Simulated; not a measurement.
# 1T (CdI2-type) NiTe₂ (model structure)

Level of theory: PBE-D3(BJ) (plane waves, PAW).

Cell: relaxed at this level.

```json
{
 "layer_repeat_distance": "5.132 Å"
}
```

Note: the relaxation could raise the start's symmetry but not lower it, so the cell can be a saddle point.

Spin–orbit coupling is not included.

Static lattice: no zero-point or thermal effects.

A model structure was made by putting elements into a prototype or built by hand; it is no filed structure, need not be a known phase, and can be a saddle point held by its symmetry.
